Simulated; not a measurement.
NaI, response to strain

Take NaI in the rock salt structure (space group Fm-3m, No. 225; a = 6.528 Å) as the base. Axes: x, y, z lie along the cube axes.

Strains are applied to the cell and any free atomic positions relax; under biaxial strain the out-of-plane vector relaxes too.

Calculations: PBE/PAW, no spin-orbit coupling.

Candidates:
(a) biaxial strain −1.25 %, plane normal [111], relaxed out of plane
(b) biaxial strain −2.08 %, plane normal [111], relaxed out of plane
(c) biaxial strain +2.50 %, plane normal [111], relaxed out of plane

Notes on the quantities. energy relative to the base: free energy F.

Task: Order them by energy relative to the base, highest first.

Result: (c) biaxial strain +2.50 %, plane normal [111], relaxed out of plane (+3.3 meV/atom), (b) biaxial strain −2.08 %, plane normal [111], relaxed out of plane (+2.6 meV/atom), (a) biaxial strain −1.25 %, plane normal [111], relaxed out of plane (+0.9 meV/atom)

Stability against distortions was not tested.
